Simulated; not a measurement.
An input (PBE (PAW, scalar-relativistic without spin-orbit coupling)):

Input:
```yaml
crystal:
  lattice:
    - [0, 2.1642476378, 2.2291750669]
    - [2.1642476378, 0, 2.2291750669]
    - [2.1642476378, 2.1642476378, 0]
  atoms:
    - { symbol: Be, position: [0.25, 0.25, 0.25] }
    - { symbol: Be, position: [0.75, 0.75, 0.75] }
    - { symbol: C, position: [0, 0, 0] }
basis: { ecutwfc: 420, ecutrho_ratio: 4, xc_grid: 2, fft_grid_basis: typed }
kpoints: { mp_grid: { grid: [13, 13, 13] } }
hamiltonian:
  xc: pbe
  dispersion: none
  pseudopotentials: { kind: paw }
scf: { occupations: { method: fermi_dirac, width: 0.05 }, convergence: { dr2_threshold: 0.0000000003 } }
relax: { f_tol: 0.005, max_steps: 50 }
output: { forces: true, stress: true }
checkpoint: { write: state.ck, write_every: 1000 }
```

### Question
Which symmetry and how many k-points will the program report, and about how many plane waves at Γ?

### Answer
Space group I4/mmm (ITA 139) with 16 operations, k-points 196 of 2197, and 411 plane waves at Γ.

### Question
And the final pressure?

### Answer
-5.61 GPa (compression positive).

The cells carry an imposed strain or load. No phonon test of stability was made. The cell was made from Be2C (space group Fm-3m, No. 225) by this change: uniaxial strain ε_zz = +3.00 %.
